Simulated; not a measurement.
For WO₃ (Cmcm, No. 63, 8 atoms in the cell; start mp-2383052; a measured phase of this formula has another space group), LDA (PAW) gives:

- bulk modulus: 189 GPa
- cohesive energy: 7.86 eV/atom
- band gap: 1.24 eV

### Question
What does PBEsol (plane waves, PAW) give for the same quantities?

### Answer

- bulk modulus: 162 GPa (shrinks by 14 %)
- cohesive energy: 7.04 eV/atom (falls by 0.82 eV/atom)
- band gap: 1.35 eV (rises by 0.11 eV)

Changes are worked out from the printed values.

Unless a cell is named, each level is at its own relaxed cell (LDA 13.58, PBEsol 13.92 Å³/atom).

Levels without +SOC leave out spin–orbit coupling, which shifts energies and cells of such heavy elements.

Spin–orbit coupling is included only where a level's name says +SOC; with heavier elements it mostly lowers gaps and can invert bands. Density-functional gaps are differences of (generalised) Kohn–Sham levels.

Caveats: the bulk modulus is −V dP/dV from two relaxed cells at ±2 % in volume (LDA, PBEsol); the relaxation could not lower the start's symmetry, so the cell can be a saddle point above a distorted one (LDA, PBEsol). The program's density-functional and Hartree–Fock values are scalar-relativistic unless marked +SOC, with PAW data made under PBE.

A start named mp-… is a Materials Project structure, which need not be a measured phase.
